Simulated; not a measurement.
A structure of La(Ga,Sc)O3 alloy cell GaLa4Sc3O12 (perovskite start) off equilibrium:

```
CELL_PARAMETERS angstrom
      4.08377     4.08349     0.02295
     -4.02127     4.02077     0.00689
      0.01568     0.02966     8.10058
ATOMIC_POSITIONS crystal
  La 0.03530 0.01209 0.99458
  La 0.95239 0.98575 0.50202
  La 0.54031 0.48935 0.99353
  La 0.45050 0.50930 0.50253
  Sc 0.49453 0.99949 0.24810
  Sc 0.49355 0.99955 0.74774
  Sc 0.99587 0.49911 0.24833
  Ga 0.99494 0.49893 0.74746
  O  0.45990 0.90270 0.99660
  O  0.52899 0.09754 0.49900
  O  0.96307 0.59478 0.99078
  O  0.02691 0.40184 0.50435
  O  0.19662 0.79759 0.30182
  O  0.20222 0.78154 0.69574
  O  0.79354 0.20123 0.19382
  O  0.78801 0.21617 0.79894
  O  0.29337 0.29929 0.19523
  O  0.27971 0.29434 0.79881
  O  0.69776 0.70028 0.30079
  O  0.71149 0.70632 0.69605
```

Calculation: PBE (plane waves to 420 eV, PAW). No spin–orbit coupling. Its k-point mesh 4×4×3, Fermi–Dirac width 0.01 eV.

Q: What forces act on the atoms (eV/Å, in the order given), and what is the pressure?

A: 
```tsv
atom	Fx	Fy	Fz
La1	0.022	0.000	0.016
La2	0.010	0.026	-0.063
La3	-0.010	0.019	0.049
La4	-0.010	-0.019	-0.061
Sc5	0.008	0.003	-0.016
Sc6	0.024	0.029	0.008
Sc7	-0.029	-0.029	-0.029
Ga8	0.007	0.007	0.020
O9	0.052	0.086	0.020
O10	-0.006	-0.113	-0.015
O11	0.016	0.061	0.052
O12	-0.068	-0.018	-0.024
O13	0.027	-0.030	-0.036
O14	0.000	0.030	0.085
O15	-0.032	0.020	0.044
O16	-0.013	-0.008	-0.061
O17	0.070	-0.051	0.059
O18	0.060	-0.034	-0.091
O19	-0.081	0.044	-0.068
O20	-0.049	-0.025	0.112
```

Pressure: -0.74 GPa.
